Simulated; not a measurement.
A self-consistent single point of the (101) slab of Mg(TiS2)2 (cut from a parent of space group no. 1; 14 atoms in the cell) with the unnamed code.

Computed with LDA (PW92), PAW files made with PBE (plane waves; the unnamed code).

```yaml
crystal:
  lattice:
    - [3.58547, 0.00000, 0.00000]
    - [-0.06543, 19.38581, 0.00000]
    - [0.00000, 0.00000, 16.79090]
  atoms:
    - { symbol: Mg, position: [0.68027, 0.87380, 0.43359] }
    - { symbol: Mg, position: [0.17927, 0.84139, 0.61469] }
    - { symbol: Ti, position: [0.67454, 0.08921, 0.35854], spin: 1.0 }
    - { symbol: Ti, position: [0.17715, 0.70689, 0.45675], spin: 1.0 }
    - { symbol: Ti, position: [0.17354, 0.05680, 0.53964], spin: 1.0 }
    - { symbol: Ti, position: [0.67615, 0.67448, 0.63785], spin: 1.0 }
    - { symbol: S, position: [0.17630, 0.14302, 0.43437] }
    - { symbol: S, position: [0.67636, 0.65804, 0.38216] }
    - { symbol: S, position: [0.67295, 0.99316, 0.46157] }
    - { symbol: S, position: [0.17915, 0.81803, 0.35734] }
    - { symbol: S, position: [0.67530, 0.11061, 0.61546] }
    - { symbol: S, position: [0.17536, 0.62563, 0.56326] }
    - { symbol: S, position: [0.17195, 0.96075, 0.64266] }
    - { symbol: S, position: [0.67815, 0.78562, 0.53844] }
```
(The spins are starting values, not results.)

Reference input (self-consistent single point, DFT, LDA (PW92), plane waves, PAW files made with PBE): basis.ecutwfc = 420 eV; kpoints.mp_grid.grid = 6 1 1; hamiltonian.xc = lda; hamiltonian.pseudopotentials = {kind: paw} (the program's default PAW files); magnetization.spin_polarized = true; scf.occupations.method = cold; scf.occupations.width = 0.136 eV. This run's input differs from it in these lines:

Unnamed-code input:
```diff
@@ -31,3 +31,3 @@
 scf:
-  occupations: { method: cold, width: 0.136 }
+  occupations: { method: cold, width: 0.05 }
 output:
```

Output, abridged:

```
SCF iter   1: F=—  HF=-20576.338599 eV  |F-HF|=—  |Δ(HF+E_count)|=         —  Δρ=1.69e-2 (↑1.69e-2 ↓1.42e-2)  dr2=3.50e1  dr2_m=3.37e-1  M=3.741 μB ∫|m|=3.877 μB  β_m=0.30  ethr=3.10e-3  ⟨swp⟩=9.2  Hψ=2902  notcnv=0
Mixer restart at iter 1: flushing history
all-band conjugate gradients solve this SCF's bands
preconditioner: auto → LDOS
spin=Collinear: LDOS preconditioning applied to the charge; magnetization (m = ρ↑ − ρ↓) channel mixes plain (no charge-response kernel on spin).
   [... lines left out ...]
SCF iter  30: F=-20568.371336 eV  HF=-20568.371336 eV  |F-HF|=6.51e-10  |Δ(HF+E_count)|=  9.09e-11  S|Δr|=    0.00e0  Δρ=1.07e-7 (↑1.07e-7 ↓3.53e-8)  dr2=7.56e-10  dr2_m=2.92e-11  M=4.319 μB ∫|m|=4.679 μB  β_m=1.00  ethr=2.49e-12  ⟨swp⟩=1.0  Hψ=1185 [...]
SCF iter  31: F=-20568.371336 eV  HF=-20568.371336 eV  |F-HF|=1.46e-10  |Δ(HF+E_count)|=  3.64e-12  S|Δr|=    0.00e0  Δρ=3.20e-8 (↑3.20e-8 ↓1.83e-8)  dr2=9.71e-11  dr2_m=2.67e-12  M=4.319 μB ∫|m|=4.679 μB  ethr=1.00e-12  ⟨swp⟩=1.0  Hψ=1164  notcnv=0
SCF 1 converged in 31 iterations: F = -20568.371336 eV  dr2 = 9.71e-11
Stability not checked (fill_not_monotonic)
an eigenvalue changed by more than its tolerance at an iteration that met the thresholds in force, so the SCF went on 7 times, its first undamped step at …
Magnetization: 4.3186 μB (60.1593 up, 55.8407 down)
Absolute magnetization: 4.6785 μB (∫|ρ↑−ρ↓|, with the PAW one-centre terms)
Spin contamination: 0.0718 ħ² per cell (⟨S²⟩ above its minimum at these occupations)
   [... lines left out ...]
Free energy (F): -20568.371336 eV
Fermi energy:    -1.927154 eV
   [... lines left out ...]
  atom  14  S     -0.00406865    -1.34090522     0.84572828
--- Stress (GPa, compression-positive) ---
       -2.380431       0.003012       0.001818
        0.003012      -1.879194      -0.041802
        0.001818      -0.041802      -2.179376
  P = ⅓ Tr σ = -2.1463 GPa (-21.463 kbar)
  The stress holds the Pulay correction. Without it, at fixed plane waves, as pw.x and ABINIT print it: P = -2.1533 GPa
```

The run converged in 31 iterations. 

The starting cell comes from a database of computed structures (which also holds hypothetical and non-ambient phases and stackings), without a prior relaxation at this level. The slab is cut from that crystal, and its faces are unrelaxed. That crystal has a wide empty gap between its TiS2–Mg–TiS2 blocks, so the cell is empty between y = 0.143 and 0.626 (fractional) as well as above and below the slab: in effect it holds separate ribbons that run along the short first axis, not a continuous surface. The magnetic order is the one reached from the typed start; others were not searched systematically. The two faces of this cut differ, and no dipole correction was used. Forces in this geometry exceed 1 eV/Å.

These are the values that this program gave, and no reference: magnetic slabs can end in a higher state.

Cost on one core of a shared machine: roughly 2 min.
